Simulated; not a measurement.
Starting geometry of a relaxation of a model of amorphous Ta34O93 on silicon (001), as a machine-learned potential (CHGNet) left it. It is a model cell: composition and starting density were chosen by hand.

```xyz
208
Lattice="11.6036 0.0000 0.0000 0.0000 11.6036 0.0000 0.0000 0.0000 26.9356" Properties=species:S:1:pos:R:3 pbc="T T T"
Si     1.9666    11.3133     0.5732
Si     2.0939     3.4623     0.4857
Si     2.1326     8.1113     0.5469
Si     5.8849     0.3532     0.3537
Si     5.6866     4.3392     0.1042
Si     5.8158     7.5507     0.3684
Si     9.5854    11.0702     0.5073
Si     9.7971     5.0246    26.6787
Si    10.4133     8.0110    26.8769
Si    11.5648    11.5928     1.6966
Si     0.3019     3.9407     1.9572
Si     0.1684     7.8109     1.8074
Si     3.9557     0.0247     1.6855
Si     3.9831     3.9153     1.6963
Si     4.0176     7.8327     1.8404
Si     7.6793    11.5393     1.7745
Si     7.5942     3.9366     1.3481
Si     7.6785     7.7293     1.7877
Si     0.0122     1.9175     3.1027
Si     0.1430     5.9027     3.1833
Si     0.0250     9.7400     3.1428
Si     3.9232     1.9638     3.0707
Si     3.9088     5.8381     3.0935
Si     3.9347     9.7642     3.1446
Si     7.7534     1.9949     2.9193
Si     7.7623     5.7363     2.9581
Si     7.7011     9.6482     3.1300
Si     1.9710     1.9515     4.4554
Si     2.0382     5.8692     4.5235
Si     1.9696     9.7439     4.4879
Si     5.8521     1.9752     4.4174
Si     5.8622     5.8280     4.4060
Si     5.8162     9.7203     4.5257
Si     9.6433     1.9849     4.3827
Si     9.7049     5.8470     4.3779
Si     9.6669     9.7104     4.4504
Si     1.9506     0.0559     5.8489
Si     1.9551     3.8972     5.8059
Si     1.9606     7.8149     5.8526
Si     5.7995     0.0608     5.8515
Si     5.8168     3.9096     5.7759
Si     5.8037     7.7663     5.8334
Si     9.6486     0.0521     5.7914
Si     9.6869     3.9249     5.7282
Si     9.6921     7.7776     5.7824
Si    11.5857     0.0805     7.1579
Si    11.5963     3.9321     7.1211
Si     0.0045     7.8032     7.1745
Si     3.8564     0.0313     7.2482
Si     3.8689     3.9190     7.1681
Si     3.8679     7.8167     7.2299
Si     7.7360     0.0264     7.1889
Si     7.7718     3.9649     7.0856
Si     7.7626     7.8145     7.1399
Si    11.5573     2.0327     8.4977
Si    11.5756     5.8458     8.5110
Si     0.0098     9.7701     8.5345
Si     3.8222     2.0015     8.5544
Si     3.8422     5.8652     8.5285
Si     3.7764     9.6896     8.6883
Si     7.7306     2.0381     8.4285
Si     7.8508     5.9036     8.4596
Si     7.7199     9.6690     8.5878
Si     1.8490     2.0451     9.8663
Si     1.8791     6.0198     9.8713
Si     1.8076     9.8079    10.0929
Si     5.8012     2.1761     9.7917
Si     5.8783     5.8149     9.7169
Si     5.7609     9.6163     9.9590
Si     9.6238     2.1371     9.8179
Si     9.6922     5.9440     9.9550
Si     9.7140     9.6928     9.9139
Si     1.3994     0.6933    11.8083
Si     2.0933     4.0310    11.0342
Si     1.1321     7.8294    11.2220
Si     6.0561     0.1371    10.8439
Si     6.4700     4.0380    11.0821
Si     5.8964     7.5685    11.2417
Si     9.4635     0.1497    10.9927
Si     8.9171     4.0145    11.0623
Si    10.2692     7.8523    11.2941
Ta     3.4462     2.3279    15.9526
Ta     0.0371     7.3944    23.5997
Ta     8.3886     6.3296    22.4698
Ta     4.5163     5.1856    17.5162
Ta     3.5836     4.0906    21.2589
Ta     7.6664     0.1946    13.3765
Ta    11.4647     1.4580    19.3370
Ta     8.9953     6.4021    18.7717
Ta     1.6686     7.1545    17.9405
Ta     9.0062     2.7621    21.8466
Ta    10.9736    11.0972    14.1717
Ta    11.2497     3.2413    13.4349
Ta    11.5588     5.0564    20.6848
Ta     8.2202    10.0339    21.8474
Ta     8.5870     8.3486    13.2330
Ta     6.5478     3.1482    14.9312
Ta    11.1922     9.4280    19.5604
Ta     9.8146     0.2387    24.3856
Ta     2.3541     9.9553    22.0625
Ta     2.4541     8.9976    13.7748
Ta     1.7881     4.9943    15.2160
Ta     7.5305     0.7904    19.6681
Ta     4.4753    10.1578    16.4384
Ta     1.7447    10.7035    24.7621
Ta     9.3994     1.4565    16.3180
Ta     5.1741     9.4879    21.1655
Ta     7.0208     7.4103    16.6313
Ta     5.8936     4.0747    23.6239
Ta     1.1310     5.5373    25.5823
Ta     4.1773     0.1804    13.7474
Ta     4.7752     5.2377    12.7108
Ta     3.7193     0.8341    19.3223
Ta     5.9817     6.0313    20.0196
Ta     5.4892     9.9555    24.7390
O      1.9444     9.6590    26.6462
O      3.7976     8.6981    22.2497
O      8.0572     2.6097    20.1327
O      3.2172     0.4141    15.6165
O      1.0590     9.6053    20.7148
O     10.0945     9.4524    14.0964
O      1.2840     5.9627    23.6778
O      3.8921    10.9010    18.1121
O      1.9661     0.5146    25.9961
O     10.8597    11.5877    15.9714
O      7.3651     3.0301    22.8271
O      6.0786    11.4647    25.6494
O      2.2093     6.9446    26.2692
O      9.6392     0.1984    12.7503
O      7.8968     2.8066    16.2664
O      3.5213     4.0763    11.9621
O      7.7498     0.1609    11.2884
O      1.6855     7.5483    12.8696
O      0.9421     8.9000    18.1625
O      1.6764     4.2671    21.2080
O     10.6504     4.4033     0.9711
O      9.6260     4.6067    22.0455
O      7.0967     5.6750    23.6278
O      3.9077     9.9394    13.0994
O      4.8258     2.0878    14.5320
O      5.6863     1.0385    19.3468
O      4.0102     3.8368    23.1124
O      7.3466     2.1465    13.5814
O      6.1417     4.7816    14.1219
O      8.6375     6.1086    16.9760
O      9.9153     1.8135    23.2823
O      3.8600    10.9381    20.8298
O      9.4280     0.5942    26.1545
O      8.4453     0.6770    18.0695
O     10.8259    11.2642    19.2094
O      5.8603     8.9780    16.9455
O      5.5839     4.9057    21.5391
O      9.7378     9.5153    26.6750
O      7.5319     9.9099    13.2264
O      3.1808     9.0056    15.6731
O     10.3083     2.4008    14.9931
O      9.6985     7.0895    23.5262
O      3.7893     2.3747    20.6450
O     10.8637     2.6965    20.6979
O      0.2923     1.2859    13.0679
O      8.4201     0.2363    15.1946
O      7.8201     7.8749    15.0372
O      5.0378     3.5828    16.4223
O      1.8907     2.9626    15.0701
O      5.5648     6.2706    16.3101
O      6.9185    10.4056    20.3376
O      1.0116     5.9856    19.2556
O     11.4302     6.6501    21.5906
O      5.7589     8.5166    25.8749
O      5.7014     3.7014    25.4161
O     10.8090     4.9412    25.3625
O      1.6791     1.0233    19.4922
O      0.9043     3.9577    12.2189
O      5.3035     7.8030    20.2828
O      8.5156     0.4811    21.3892
O      2.7270     4.4753    16.9637
O     11.3659     7.7683    25.4635
O     10.1774     4.9672    19.3096
O      3.6648    10.1531    24.5260
O      7.7244     8.0991    22.0006
O      4.0386     5.1749    19.5999
O      3.5326     6.9686    17.8306
O      8.6178    10.5368    23.6670
O      9.4367     6.6454    26.7935
O      5.5443    11.0645    15.1892
O      0.0114     4.7876    14.5937
O      4.6721     7.1074    12.3042
O      2.7910     0.9349    12.7365
O      2.0473     3.9284    25.7594
O      5.6496     5.9836    26.7022
O      9.8668     9.5838    21.0751
O      6.1057    10.1430    22.7933
O     11.4057    10.9266    24.4752
O     10.1244     7.8897    18.9422
O      3.2586     5.4702    14.2241
O      7.9233     5.8338    20.5147
O      6.2348     4.8946    18.4833
O      5.7133     0.2993    12.5314
O      9.6913     3.8255    12.6142
O      1.9933    11.5872    22.9465
O      1.2141     8.9105    23.3503
O      7.3139     7.4499    12.1609
O      3.4844     2.0054    17.8438
O      8.4468     4.1251    26.7737
O      7.2306     7.3692    18.6737
O      1.1486     6.5808    16.2587
O     10.8228     2.1261    17.7498
O      1.0820    10.2436    14.1457
```

Method: PBE, scalar-relativistic without spin-orbit coupling (plane waves to 420 eV, PAW). Sampling: the zone centre alone; Fermi-Dirac width 0.05 eV; no spin polarisation. One k-point is coarse where levels lie close to the Fermi energy, as here: forces can move by some tenths of an eV/Å on a denser mesh. The cell may change along c alone.

Neighbours within Si-Si 2.60 Å, Si-Ta 2.78 Å, Si-O 1.92 Å, Ta-Ta 3.12 Å, Ta-O 2.50 Å, O-O 1.58 Å count as bonded. Two cations that share two anions don't count as bonded, nor two that share one unless they lie closer than Si-Si 2.38 Å, Si-Ta 2.71 Å, Ta-Ta 3.04 Å.

Task: What does the relaxation do?

Result: The energy falls by 55 meV/atom in 25 steps, and the largest force component goes from 2.52 to 0.029 eV/Å. Self-consistency was reached. The volume changes by +0.4 %, to 3640.0 Å³ (the energy change holds a step of up to some meV/atom where a fresh plane-wave basis is taken at the new cell). Stress components of up to 0.4 GPa stay. Mean coordination at one set of cut-offs (metal atoms count anions alone where O, N, F or Cl are present; crystal and film together): Si 3.94 to 3.96, Ta 5.09 to 5.12, O 2.22 to 2.20. A later run seeded with moments kept them and lay lower, so this end isn't the lowest state found.

Task: Which 12 atoms move most, and how (Å, apart from the cell's own change and a common shift)?

Result: 
```tsv
atom	dx	dy	dz
Si1	0.01	1.24	0.00
O126	-0.77	-0.74	0.57
Ta91	0.56	-0.67	-0.56
O181	0.23	-0.72	0.03
O151	0.21	0.20	-0.62
Si73	-0.03	-0.42	-0.49
O205	0.26	0.44	-0.38
O172	-0.06	-0.61	0.15
O136	-0.43	0.15	0.42
O138	0.18	-0.57	-0.15
O157	0.24	-0.56	0.01
O160	-0.21	0.29	0.49
```
